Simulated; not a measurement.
## ZrO2 (P4_2/nmc) under hydrostatic pressure

Cell and atoms are relaxed with PBEsol to each stress (compression positive); bands and masses by PBEsol with spin-orbit coupling, rigid bands (plane waves, PAW).

```yaml
crystal:
  lattice:
    - [3.58446, 0.00000, 0.00000]
    - [0.00000, 3.58446, 0.00000]
    - [0.00000, 0.00000, 5.17721]
  atoms:
    - { symbol: Zr, position: [0.00000, 0.00000, 0.00000] }
    - { symbol: Zr, position: [0.50000, 0.50000, 0.50000] }
    - { symbol: O, position: [0.00000, 0.50000, 0.29854] }
    - { symbol: O, position: [0.00000, 0.50000, 0.79854] }
    - { symbol: O, position: [0.50000, 0.00000, 0.20146] }
    - { symbol: O, position: [0.50000, 0.00000, 0.70146] }
```

| stress (GPa) | ln(V/V₀) (%) | gap (eV) | mean mₑ* |
|---|---|---|---|
| -2.00 | 1.13 | 3.991 | 0.82 |
| 0 | 0 | 3.997 | 0.82 |
| 2.00 | -1.06 | 4.003 | 0.81 |
| 10.00 | -4.75 | 3.967 | 0.78 |

 Masses are conductivity masses at 300 K in electron masses, harmonic means over x, y and z.

**Question.** Estimate the bulk modulus from the two loads next to zero.

**Answer.** B ≈ −Δp/Δln V = 4.00 GPa/2.19 % = 183 GPa (PBEsol), a mean over this interval.

**Question.** How fast does the gap move on either side of zero load?

**Answer.** Under tension, (3.991 − 3.997) eV over -2.00 GPa = 3 meV/GPa, or about -0.5 eV per unit ln V; under compression, the gap goes from 3.997 eV to 4.003 eV at 2.00 GPa and then down to 3.967 eV at 10.00 GPa, so no single slope describes that side. Gaps are resolved to about 0.01 eV: the changes within 2 GPa of zero load are too small to be sure of, while the fall by 10.00 GPa is resolved.

Masses are those of dilute carriers in rigid bands with one relaxation time, without polarons. Third decimals of gaps are kept for the arithmetic. Every relaxation keeps the starting phase (space group P4_2/nmc under this load), so a transition, a distortion that breaks the symmetry or fracture can't show.

ZrO2 (P4_2/nmc) is not the form stable at room temperature and pressure; it is a metastable, high-pressure, high- or low-temperature or hypothetical form.
